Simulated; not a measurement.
The work function (top / bottom face where they differ) in a series of structures.

Cell A: a slab of TiAl (P4/mmm) cut along (101), 17 atoms, rectangular cell of 2.82 × 9.92 Å (28.0 Å²), symmetry Pm, 8.8 Å thick under 16 Å of vacuum, in-plane vectors held at the crystal's; planes from bottom to top: Ti2Al2 × 4 | S; added, foreign or displaced atoms, above the top plane: S bound to 1 Al at 2.35 Å and 2 Ti at 2.40 Å; spin state with PBE: run without spin, k-point mesh 16×5×1.
```xyz
17
Lattice="2.8237 0.0000 0.0000 0.0000 9.9163 0.0000 0.0000 0.0000 24.6151" Properties=species:S:1:pos:R:3 pbc="T T T"
Ti     1.4119     5.9202     8.0199
Al     0.0000     3.4290     7.9223
Ti     1.4119     4.3557    10.2924
Al     0.0000     1.8825    10.3549
Ti     1.4119     2.7639    12.6995
Al     0.0000     0.2673    12.7028
Ti     1.4119     1.1231    15.0578
Al     0.0000     8.5546    14.9369
Ti     1.4119     0.9846     8.1123
Al     0.0000     8.4081     7.9162
Ti     1.4119     9.3233    10.3394
Al     0.0000     6.8318    10.2461
Ti     1.4119     7.6904    12.5381
Al     0.0000     5.2216    12.5698
Ti     1.4119     6.1146    14.7852
Al     0.0000     3.7142    15.0740
S      0.0000     2.0664    16.7524
```

Cell B: a slab of TiAl (P4/mmm) cut along (101), 9 atoms, rectangular cell of 2.82 × 4.96 Å (14.0 Å²), symmetry Pm, 8.7 Å thick under 16 Å of vacuum, in-plane vectors held at the crystal's; planes from bottom to top: TiAl × 4 | S; added, foreign or displaced atoms, above the top plane: S bound to 1 Al at 2.34 Å and 2 Ti at 2.39 Å; spin state with PBE: run without spin, k-point mesh 16×9×1.
```xyz
9
Lattice="2.8237 0.0000 0.0000 0.0000 4.9581 0.0000 0.0000 0.0000 24.6151" Properties=species:S:1:pos:R:3 pbc="T T T"
Ti     1.4119     0.9619     8.0705
Al     0.0000     3.4286     7.9262
Ti     1.4119     4.3470    10.3261
Al     0.0000     1.8584    10.2993
Ti     1.4119     2.7191    12.6152
Al     0.0000     0.2524    12.6406
Ti     1.4119     1.1382    15.0080
Al     0.0000     3.6556    14.9134
S      0.0000     2.1139    16.6682
```

Cell C: a slab of TiAl (P4/mmm) cut along (101), 10 atoms, rectangular cell of 2.82 × 4.96 Å (14.0 Å²), symmetry Pm, 8.9 Å thick under 16 Å of vacuum, in-plane vectors held at the crystal's; planes from bottom to top: TiAl × 4 | S2; added, foreign or displaced atoms, above the top plane: S bound to 1 Al at 2.33 Å and 2 Ti at 2.37 Å; S bound to 1 Ti at 2.39 Å and 2 Al at 2.49 Å; spin state with PBE: run without spin, k-point mesh 16×9×1.
```yaml
crystal:
  lattice:
    - [2.82370, 0.00000, 0.00000]
    - [0.00000, 4.95814, 0.00000]
    - [0.00000, 0.00000, 24.61511]
  atoms:
    - { symbol: Ti, position: [0.50000, 0.19983, 0.32726] }
    - { symbol: Al, position: [0.00000, 0.69756, 0.32153] }
    - { symbol: Ti, position: [0.50000, 0.88380, 0.41906] }
    - { symbol: Al, position: [0.00000, 0.38237, 0.41779] }
    - { symbol: Ti, position: [0.50000, 0.55372, 0.51250] }
    - { symbol: Al, position: [0.00000, 0.05548, 0.51270] }
    - { symbol: Ti, position: [0.50000, 0.21987, 0.60679] }
    - { symbol: Al, position: [0.00000, 0.72325, 0.60709] }
    - { symbol: S, position: [0.00000, 0.39771, 0.67534] }
    - { symbol: S, position: [0.50000, 0.91211, 0.68149] }
```

Plane-wave PAW calculations with the program, its default PAW set, cutoff 420 eV, 500 eV for r2SCAN. The structures are at rest with PBE, within the held lattices; other levels are single points on them. Neutral cells; Fermi-Dirac smearing of at most 0.10 eV in the solids, energies taken to zero width. The lattices are those relaxed with PBE, so at other levels the solids can be strained, which adds to the spread. Cells are local rest points, mostly with their start's symmetry. Values are for these cell sizes. A dispersion term ran beside these levels; it doesn't touch the electrons. Vacuum level less Fermi level; the slabs are metallic.

What does PBE give for the work function (top / bottom face where they differ) of each cell (eV)?


```csv
cell,PBE
A,4.93 / 4.30
B,5.24 / 4.30
C,5.23 / 4.30
```

With PBE the top face's value is lowest for A and higher for B and C, which are level to within 0.01 eV.

Does the picture change with the functional?


```json
[
 {"cell": "A", "r2SCAN": "5.04 / 4.38"},
 {"cell": "B", "r2SCAN": "5.38 / 4.38"},
 {"cell": "C", "r2SCAN": "5.38 / 4.37"}
]
```

With r2SCAN the top face's value is lowest for A and highest for B and C.
